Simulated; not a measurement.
## RhTe2 (P-3m1, No. 164, 3 atoms in the cell; start mp-228)

These are r²SCAN+rVV10 (PAW) values and carry that method's errors.

Run with plane-wave cutoff 560 eV, 18×18×10 k mesh (along the axes of the cell as run), Fermi–Dirac smearing 0.05 eV, no spin polarisation, scalar-relativistic PAW data made under PBE.

Cell (relaxed at this level):

RhTe2 has the trigonal space group P-3m1 (No. 164), Pearson symbol hP3. Lattice parameters: a = 3.9211 Å, b = 3.9211 Å, c = 5.4127 Å, α = 90.00°, β = 90.00°, γ = 120.00°. Te on 2d is coordinated by 3 Rh at 2.648 Å (trigonal pyramidal). Rh on 1a sees 6 Te at 2.648 Å (octahedral). (Neighbours: up to the widest gap in distance over summed covalent radii, below 1.35, at either atom; cation-cation and far metal-metal contacts left out.)

| Quantity | Value |
|---|---|
| band gap | none |

Note: the relaxation could not lower the start's symmetry, so the cell can be a saddle point above a distorted one.

Spin–orbit coupling is not included; it can open a gap where bands touch, and shift volumes and moduli.

Computed values are for the static lattice.

It cost roughly 18 core-minutes of CPU time.

A start named mp-… is a Materials Project structure, which need not be a measured phase.

The program is a code for electronic structure.
